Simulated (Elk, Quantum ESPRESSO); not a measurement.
## One structure in several programs: HoGa2 (P6/mmm, 3 atoms in the cell)

Self-consistent single point.

```xyz
3
Lattice="4.1561 0.0000 0.0000 -2.0781 3.5993 0.0000 0.0000 0.0000 4.0917" Properties=species:S:1:pos:R:3 pbc="T T T"
Ho     0.0000     0.0000     0.0000
Ga     2.0781     1.1998     2.0458
Ga     0.0000     2.3995     2.0458
```
Moments meant for the start (each program seeds them in its own way; μB, in the order of the atoms Ho Ga Ga): 4.0 0.0 0.0.

All programs got the same cell, k-point mesh and kind of occupations, and the same starting moments (in Quantum ESPRESSO's words: occupations = smearing; smearing = fd; degauss = 0.0099958 Ry; nspin = 2; K_POINTS = automatic 8 8 7 0 0 0); potentials, basis and cutoffs are each program's usual ones.

```tsv
code	model	size of the net moment (μB/atom)	cutoff
Quantum ESPRESSO	PBEsol, SSSP 1.1.2 efficiency (PBE) pseudopotentials	1.22	70 Ry
Elk	PBEsol, all-electron FP-LAPW, Elk's shipped species files, APW+lo basis with extra local orbitals	1.22	rgkmax 7.5
```

The spread over the programs that give each value: size of the net moment within 0.01 μB/atom.

The starting cell comes from a database of computed structures (which also holds hypothetical and non-ambient phases and stackings), without a prior relaxation at this level. On Quantum ESPRESSO's run: Spin-orbit coupling is off. With one magnetic atom in the cell only a parallel order is possible. With U or open f shells several self-consistent states can exist. The f electrons are in the valence without U or exact exchange, which can misplace them near the Fermi level. Spin-orbit terms, which matter for f shells, are left out, so the moments are spin only and lack the large orbital part of Ho.

Question: The net moments agree here. What could still make such programs differ, and what cannot be compared?

Answer: Differences of this kind can come from the potentials, where these differ, and from what each basis and cutoff leave unconverged. The zero of total energies and Fermi levels follows the potentials and each program's conventions, so they are not compared here. Elk treats all electrons, but the usual bases taken here (sphere radii, linearisation, local orbitals, empty states) were not tested for convergence, so the values are no reference for the others. Site moments depend on each program's spheres or projections; the total moment of the cell does not.

Left out of this page: the unnamed code and FLEUR (with a known weakness of the program).
